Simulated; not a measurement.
A 121-atom cell of Ru interstitial in corundum, charge +1, off equilibrium (a step of a relaxation). Calculation: PBE, PAW (plane waves to 420 eV). 2×2×2 Γ-centred k-points, spin-polarised from a moment of 1 μB. The relaxation began from host sites, with small random moves. Other starts of this defect can end lower.

```
121
Lattice="9.618 0.000 0.000 -4.809 8.329 0.000 0.000 0.000 13.125" Properties=species:S:1:pos:R:3 pbc="T T T"
Al    -0.014    -0.036     2.127
Al    -0.005     0.002     4.680
Al     0.011    -0.015     8.467
Al    -0.002     0.019    11.042
Al    -0.025     2.822     0.288
Al    -0.006     2.786     4.158
Al     0.006     2.781     6.817
Al     0.030     2.816    10.675
Al     2.427     1.401     2.455
Al     2.411     1.400     6.316
Al     2.422     1.396     8.985
Al     2.424     1.381    12.890
O     -0.796     1.299     3.366
O     -1.677     2.886     9.848
O     -0.771     1.492    11.960
O     -1.471     2.784     5.490
O      1.433     0.018     3.344
O      0.730     1.315     9.808
O      0.741     1.513     5.490
O     -0.717     4.042    12.036
O      1.681     0.115     7.649
O      0.899     1.428     1.204
O      1.475     2.796    12.025
O      0.737     4.054     5.484
O      3.129     0.129     1.130
O      1.674     2.669     7.654
O      3.353     0.012     9.831
O      1.658     2.899     3.282
O      3.893     1.386     7.643
O      3.137     2.684     1.114
Al    -2.390     4.171     1.960
Al    -2.400     4.164     4.636
Al    -2.404     4.153     8.494
Al    -2.411     4.155    11.175
Al    -2.384     6.915     0.198
Al    -2.404     6.929     4.157
Al    -2.391     6.938     6.820
Al    -2.349     6.899    10.584
Al     0.003     5.563     2.446
Al     0.004     5.546     6.326
Al     0.008     5.556     8.983
Al     0.009     5.550    12.865
O     -3.144     5.452     3.284
O     -4.039     7.064     9.757
O     -3.168     5.669    12.038
O     -3.873     6.929     5.482
O     -0.937     4.168     3.295
O     -1.643     5.408     9.835
O     -1.664     5.660     5.488
O     -3.031     8.169    11.941
O     -0.738     4.282     7.667
O     -1.456     5.550     1.083
O     -0.912     6.918    11.998
O     -1.672     8.216     5.472
O      0.740     4.287     1.103
O     -0.738     6.830     7.660
O      0.949     4.189     9.837
O     -0.746     7.050     3.289
O      1.475     5.545     7.657
O      0.724     6.831     1.090
Al     4.800     0.004     1.947
Al     4.808    -0.004     4.634
Al     4.820     0.011     8.489
Al     4.817    -0.002    11.168
Al     4.805     2.791     0.264
Al     4.807     2.770     4.148
Al     4.809     2.769     6.806
Al     4.809     2.785    10.690
Al     7.182     1.402     2.522
Al     7.220     1.392     6.317
Al     7.197     1.398     8.976
Al     7.176     1.414    12.928
O      4.104     1.271     3.299
O      3.142     2.895     9.841
O      4.088     1.503    12.046
O      3.328     2.774     5.470
O      6.270    -0.008     3.299
O      5.540     1.283     9.842
O      5.548     1.501     5.465
O      4.081     4.057    12.029
O      6.482     0.112     7.643
O      5.736     1.402     1.116
O      6.274     2.782    12.050
O      5.551     4.057     5.471
O      7.890     0.096     1.205
O      6.467     2.672     7.644
O      8.109    -0.047     9.779
O      6.471     2.912     3.294
O      8.684     1.394     7.658
O      7.965     2.659     1.115
Al     2.414     4.166     1.945
Al     2.395     4.167     4.628
Al     2.418     4.170     8.496
Al     2.408     4.163    11.181
Al     2.370     6.955     0.234
Al     2.386     6.930     4.153
Al     2.402     6.938     6.808
Al     2.437     6.965    10.651
Al     4.819     5.508     2.464
Al     4.809     5.547     6.309
Al     4.803     5.533     8.964
Al     4.857     5.577    12.881
O      1.663     5.432     3.290
O      0.729     7.054     9.832
O      1.680     5.660    12.027
O      0.926     6.937     5.479
O      3.870     4.141     3.302
O      3.150     5.439     9.842
O      3.132     5.661     5.483
O      1.687     8.201    12.013
O      4.066     4.268     7.644
O      3.378     5.546     1.122
O      3.895     6.983    11.967
O      3.135     8.215     5.482
O      5.556     4.293     1.114
O      4.069     6.810     7.644
O      5.742     4.163     9.832
O      4.052     6.998     3.353
O      6.280     5.552     7.654
O      5.596     6.864     1.154
Ru     0.155     0.212     0.018
```

### Question
Which atoms (counted from 1) feel the largest forces, and how much energy is released by the end of this relaxation?

### Answer

```
atom      Fx     Fy     Fz  size (eV/Å)
-----  -----  -----  -----  -----------
Ru121  -3.31  -5.86  -1.00         6.81
O22     2.65   4.81   2.98         6.24
Al4     0.42  -0.44  -5.11         5.15
Al1    -1.18  -0.02   4.35         4.51
O50     2.76  -0.15  -1.59         3.19
O15    -1.50   2.49  -0.49         2.94
```
Relaxation lowers the energy by 2.80 eV.
